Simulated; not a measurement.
**Response to strain in TaN**

The reference is TaN in the rock salt structure (space group Fm-3m, No. 225; a = 4.418 Å; relaxed with 0.1 eV smearing). Axes: x, y, z lie along the cube axes.

Strains are applied to the cell and any free atomic positions relax; under biaxial strain the out-of-plane vector relaxes too.

Computed with PBE, without spin-orbit coupling.

Notes on the quantities. pressure: mean of the normal stresses, compression positive; energy relative to the base: free energy F.

```csv
change,pressure,energy relative to the base,volume per atom,space group
base,0.0 GPa,0 meV/atom,10.78 Å³,Fm-3m (No. 225)
"biaxial strain +0.83 %, plane normal [001], relaxed out of plane",-4.1 GPa,+3.5 meV/atom,10.92 Å³,I4/mmm (No. 139)
isotropic strain −0.74 %,7.7 GPa,+5.6 meV/atom,10.54 Å³,Fm-3m (No. 225)
isotropic strain +2.24 %,-18.8 GPa,+46 meV/atom,11.52 Å³,Fm-3m (No. 225)
tensor shear ε_xz = −0.70 %,0.0 GPa,+0.4 meV/atom,10.78 Å³,Immm (No. 71)
```

No phonon test of stability was made. All final runs are without spin polarisation. This is not the structure that TaN has at room temperature and ambient pressure.
